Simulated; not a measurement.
Consider this model of amorphous Si48O94.

```xyz
142
Lattice="12.7885 -0.0008 0.0789 -0.0008 13.2842 -0.2440 0.0789 -0.2440 13.0905" Properties=species:S:1:pos:R:3 pbc="T T T"
Si     8.9682     8.8690     5.8354
Si     4.0939     5.6863     6.3314
Si     4.6705    11.8039     6.0093
Si     7.6710     6.2890    11.7675
Si     5.5765     0.6137    12.3397
Si     3.0995     6.7875     1.1705
Si     9.0073     0.1805     2.7147
Si     8.2944     3.1264     6.7727
Si     9.2250    10.4498    11.5831
Si    12.1384    12.6760     8.1175
Si     0.2188    10.7172     5.6350
Si     1.6334     4.2293    12.7192
Si     8.1284     5.3939     8.8334
Si     7.6468    11.4804     6.3480
Si    11.6386     8.5383     7.4203
Si     2.3374     5.6487     3.9353
Si    10.9096     4.2431     5.6148
Si     6.3716    12.3358     3.6118
Si     8.5561     0.2089    11.1904
Si     9.1272     0.3871     8.0333
Si    12.7964     1.9381     4.9240
Si     1.1743     1.7274     7.6064
Si    11.6410     4.3834     0.7557
Si     5.4911     5.2064     0.2158
Si     6.6425     8.9357    11.9335
Si     0.1028    13.1645    -0.0964
Si    11.3452    12.5558     4.3021
Si    11.9356     6.0212     3.4394
Si     1.6816    10.9275    11.5864
Si     3.8622     1.3003     6.8301
Si    12.1439     4.4107    11.1187
Si    11.9655    10.3838    10.0048
Si     3.5103    11.7126     3.2193
Si     4.0914     3.1764    11.4431
Si    10.9518     1.9027    12.3053
Si     6.4315     7.5750     7.3282
Si     8.7273     8.5911     0.3986
Si     4.1748     3.3661     4.5807
Si     4.7875     2.5227     1.7928
Si     3.2940     3.5938     8.4742
Si     6.8757     1.9085     4.2701
Si    11.2440     5.5876     8.2616
Si     1.9654     1.0905     2.4847
Si     2.0328     9.7731     1.3072
Si     4.6299    11.0455    11.1056
Si    12.1029    10.9564     1.9584
Si     5.6659    10.3264     8.2870
Si    10.3427     8.5793     2.9652
O      5.1636     4.0316     1.3343
O      2.5956     8.2991     0.9552
O      3.0873     6.4790     2.7669
O      9.2833     8.0662     1.8186
O      5.1637     6.8767     6.5619
O      8.9578     7.1321    12.3596
O      7.0387     5.6490    -0.0320
O      8.0841     1.7136     3.2662
O      8.0196     5.3260    10.4800
O      7.0765    10.9129     7.7363
O      9.6360     5.7962     8.4170
O      3.0602    10.9000    10.7039
O      3.4958     5.0232     7.7028
O      1.1963    12.4691    11.7908
O      0.4750    10.0658    10.9007
O      7.6909     4.0430     7.9950
O     11.9849     9.3329     8.7916
O      9.3133     3.9394     5.7998
O     11.8782     0.6390    12.6899
O      0.4208     3.8431     0.6222
O      0.7918     2.4125     6.1847
O      7.1147     8.9875     0.3908
O      8.6397    10.4674     5.6430
O      9.5162     8.4446     4.3689
O      2.1243    10.6274    -0.0596
O      3.6687     3.7563    10.0154
O      2.4267     0.7094     7.2848
O      0.1779    11.6778     7.1073
O      0.9800     4.5355    11.2530
O      5.4038    11.0926     9.6726
O      7.0968     2.6005     5.7323
O      4.8545     0.0135     6.8559
O      5.7865     8.7204     8.3136
O      4.7065     1.6710    11.4446
O      1.0523     0.6780     1.2198
O     11.5048     5.0896    12.4994
O     12.0326    11.9692     9.6014
O      4.6228     6.5222     0.6335
O      7.5255     8.1413     6.2398
O      7.7646    12.2090     2.8981
O     12.1582     0.5071     5.2660
O      5.1735     4.2940    11.8907
O     10.8158    10.0642     2.4620
O      6.2616    11.5513     5.2542
O     11.6577     2.8389    11.1401
O      7.7967     9.7707    11.0841
O     11.7947     5.1203     9.7193
O      8.5182     0.2056     9.5452
O      7.1039     6.5370     8.3484
O      3.7655     1.9999     5.3403
O     11.5325     4.4376     7.1219
O      6.0306     0.5323     4.4317
O     12.2611    12.2142     2.9681
O     11.6446     3.0846     4.7276
O      1.7689     3.0117     8.4398
O      2.8448     3.1586    12.5007
O      9.4805     9.9752    -0.0660
O      2.1011     5.8302     0.3258
O      5.4132     2.7700     3.4717
O     11.0538     5.6193     4.7495
O     10.5114    10.1048    10.6808
O     12.5479     9.1167     6.2351
O      4.3373     2.4791     7.8434
O      0.4989     9.8256     1.8231
O      9.8939    13.1604     3.8975
O      6.5316     7.4090    11.3184
O      4.5199    10.7087     7.1694
O      9.0935     1.9356     7.5378
O      7.0758     0.5777    11.7617
O      1.0339     1.8680     3.5681
O      2.9682    10.3948     2.4857
O      3.5853    11.6021     4.8580
O     11.3704    11.2498     5.2431
O     11.9363     6.9577     7.7639
O     10.6617     3.0857     0.5575
O     10.5883    13.0204     7.6816
O      5.4938     1.4057     0.8380
O     11.6370     7.5778     3.0745
O      9.5423     1.3875    11.7030
O      2.6928    13.0503     2.8463
O      2.8401     6.1953     5.3984
O     12.1456    11.7847     0.5174
O      5.2237     9.7383    11.9032
O      9.0038    12.0621    11.5749
O      8.1733    12.9607     6.6374
O      3.2474     2.0868     2.0595
O      5.1015    11.7927     2.7819
O      4.9121    12.4084    11.9800
O      2.9208     4.0867     3.8417
O      4.8915     4.4844     5.5061
O      0.0550     0.8928     8.4123
O      0.7335     5.7293     3.7001
O     11.4210     5.1372     2.1609
O     10.0198     8.6283     7.0417
```

Level of theory: PBE, scalar-relativistic without spin-orbit coupling (plane waves to 420 eV, PAW). The usual formal charges leave 4 electrons over, so the level spacing at the Fermi energy parts defect or band states and needn't be the band gap.

A CHGNet melt-quench gave the starting glass, which DFT then relaxed. O atoms were pushed apart under 1.9 Å during the dynamics, to hinder bonds among them. The hot cell started wider than the set density and was brought back towards it in steps. It is the lowest in DFT energy of 4 quenches. It is a model cell: composition and starting density were chosen by hand, and all elements were melted together. No dispersion term was used. A short ab initio anneal came between quench and relaxation. Its density started from a set value of 2.22 and ended at 2.13 g/cm³. The quench (nominally 590 K/ps over its main leg) was far faster than any real one, so the model tends to hold more defects than a real film. One small periodic cell is one sample of the glass; other quenches scatter about these values. Volume and shape were free in the relaxation.

Bonds are counted up to Si-Si 2.60 Å, Si-O 2.00 Å, O-O 1.58 Å. Two cations that share two anions don't count as bonded, nor two that share one unless they lie closer than Si-Si 2.38 Å.

### Question
Give the coordination numbers, mean bond lengths and angles.

### Answer

```
Quantity                                                           Value
---------------------------------  -------------------------------------
Mean coordination of Si by anions             3.96 (2 with 3, 46 with 4)
Mean coordination of O                        2.02 (92 with 2, 2 with 3)
Mean Si-O bond                     1.642 Å (spread 0.045 Å, 190 counted)
Bond angle at Si                                mean 109.2°, spread 4.9°
Bond angle at O                                mean 138.8°, spread 14.7°
```

### Question
Which atoms depart from the most common coordination of their element?

### Answer
Si7 has 3 (O113 1.71 Å, O88 1.82 Å, O56 1.87 Å); Si11 has 3 (O110 1.74 Å, O76 1.76 Å, O121 1.78 Å); O92 has 3 (Si14 1.77 Å, Si3 1.78 Å, Si18 1.82 Å); O107 has 3 (Si38 1.77 Å, Si39 1.81 Å, Si41 1.88 Å).

### Question
List the pairs of like atoms that count as bonded by the rules above.

### Answer
There are none by these rules.
